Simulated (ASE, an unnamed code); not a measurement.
A thermal frame of TiCo (CsCl type), cell Ti27Co27, started from the crystal [in the CHGNet run: it stayed crystalline; mean temperature 295 K (target 300 K); density 6.59 g/cm³], from MD with the machine-learned potential CHGNet 0.3.0 in ASE at 300 K. All values below come from PBEsol (plane waves, PAW; the unnamed code).

- plane-wave cutoff: 420 eV
- k-points: one point, (1/4, 1/4, 1/4)
- Fermi-Dirac width: 0.086 eV
- spin: not polarised; no spin-orbit coupling

A check of the k-sampling: on the last frame of the same run a denser mesh moved the PBE forces by 0.045 eV/Å rms, the static pressure by 0.04 GPa and the free energy by -4 meV/atom. CHGNet's forces on these frames are only 0.53 times the DFT ones, so the atoms are displaced more than DFT's own dynamics would at this temperature.

```xyz
54
Lattice="8.9915 0.0000 0.0000 0.0000 8.9915 0.0000 0.0000 0.0000 8.9915" Properties=species:S:1:pos:R:3 pbc="T T T"
Ti     0.0967    -0.0106     0.0361
Co     1.5319     1.6323     1.6483
Ti     0.0699     0.0420     3.1104
Co     1.6514     1.4414     4.6199
Ti    -0.0503    -0.0443     6.0273
Co     1.6392     1.3879     7.4112
Ti     0.0701     2.9296    -0.2210
Co     1.5602     4.7063     1.5583
Ti     0.1765     3.0856     3.1467
Co     1.4832     4.7387     4.5739
Ti     0.0182     2.9355     5.9138
Co     1.2489     4.4089     7.4442
Ti     0.0396     5.7253     0.0321
Co     1.6404     7.4517     1.2962
Ti    -0.1037     6.0532     3.0778
Co     1.5661     7.3243     4.8267
Ti    -0.1068     6.0660     6.0798
Co     1.6700     7.3177     7.3865
Ti     3.1819     0.1731     0.0975
Co     4.3546     1.5667     1.4975
Ti     2.8661    -0.0092     2.9401
Co     4.5008     1.3004     4.6172
Ti     2.9972    -0.0740     6.0222
Co     4.3748     1.4168     7.6034
Ti     3.0027     3.1075     0.0318
Co     4.4223     4.6400     1.7553
Ti     2.9797     2.9990     3.1629
Co     4.6301     4.5967     4.5227
Ti     3.1452     2.9347     6.0703
Co     4.5367     4.2097     7.4182
Ti     3.1098     6.0797    -0.1055
Co     4.3738     7.5169     1.5573
Ti     2.8462     6.0557     2.9535
Co     4.7447     7.4349     4.5344
Ti     3.2487     5.8898     5.9535
Co     4.6403     7.7878     7.5451
Ti     6.0939     0.2706    -0.0032
Co     7.6938     1.5980     1.6494
Ti     5.9146    -0.0189     2.9682
Co     7.7713     1.6111     4.5717
Ti     5.9634     0.1629     6.0731
Co     7.3970     1.5320     7.4843
Ti     5.8941     3.1045     0.2474
Co     7.5704     4.1630     1.7871
Ti     6.1052     2.8616     3.1233
Co     7.4004     4.4959     4.3486
Ti     6.0956     3.0893     5.9468
Co     7.5578     4.3592     7.5727
Ti     5.9530     6.0370     0.2236
Co     7.4444     7.7004     1.6051
Ti     6.0860     6.1335     3.0344
Co     7.3628     7.4814     4.7466
Ti     6.0415     6.1160     6.1373
Co     7.4389     7.2710     7.9069
```

Question: Give the forces on atoms 6, 12, 17, 22, 41, 46 (eV/Å), the static pressure (no kinetic part).

Answer: 
```tsv
atom	Fx Fy Fz
Co6	-0.314 0.263 0.218
Co12	0.983 0.378 -0.288
Ti17	0.658 -0.705 0.071
Co22	-0.266 0.433 -0.575
Ti41	0.474 -0.765 -0.245
Co46	0.418 0.225 0.785
```
* **static pressure (no kinetic part)**: -7.57 GPa
